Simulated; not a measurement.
## TiC, response to strain

The reference is TiC in the rock salt structure (space group Fm-3m, No. 225; relaxed with 0.1 eV smearing).

```xyz
2
Lattice="0.0000 2.1665 2.1665 2.1665 0.0000 2.1665 2.1665 2.1665 0.0000" Properties=species:S:1:pos:R:3 pbc="T T T"
C      0.0000     0.0000     0.0000
Ti     2.1665     2.1665     2.1665
```

Cartesian axes are those of the cell as printed.

Strains are applied to the cell and any free atomic positions relax; under biaxial strain the out-of-plane vector relaxes too; under stress the whole cell relaxes.

The values are results of PBE (plane waves to 420 eV, PAW, no spin-orbit coupling), not measurements.

Notes on the quantities. energy relative to the base: free energy F; pressure: mean of the normal stresses, compression positive.

```csv
change,space group,energy relative to the base,pressure,volume per atom
base,Fm-3m (No. 225),0 meV/atom,0.0 GPa,10.17 Å³
"biaxial strain +4.00 %, plane normal [001], relaxed out of plane",I4/mmm (No. 139),+51 meV/atom,-12.2 GPa,10.81 Å³
"biaxial strain +4.44 %, plane normal [111], relaxed out of plane",R-3m (No. 166),+61 meV/atom,-13.4 GPa,10.81 Å³
isotropic strain −0.80 %,Fm-3m (No. 225),+4.7 meV/atom,[?],9.93 Å³
uniaxial strain ε_xx = −4.88 %,I4/mmm (No. 139),+46 meV/atom,15.2 GPa,9.67 Å³
uniaxial strain ε_xx = +0.97 %,I4/mmm (No. 139),+1.5 meV/atom,[?],10.27 Å³
uniaxial strain ε_yy = +4.69 %,I4/mmm (No. 139),+30 meV/atom,-9.6 GPa,10.65 Å³
uniaxial strain ε_zz = −2.78 %,I4/mmm (No. 139),+14 meV/atom,7.9 GPa,9.89 Å³
"uniaxial stress, 8 GPa tension along x",I4/mmm (No. 139),+5.0 meV/atom,–,10.29 Å³
```

Problem. What belongs in the blanks?

Solution. 
- isotropic strain −0.80 %, pressure: 6.3 GPa
- uniaxial strain ε_xx = +0.97 %, pressure: -2.3 GPa

Stability under load was not tested beyond the relaxation. The final runs are not spin-polarised.

The program is a quantum-chemistry and plane-wave code.
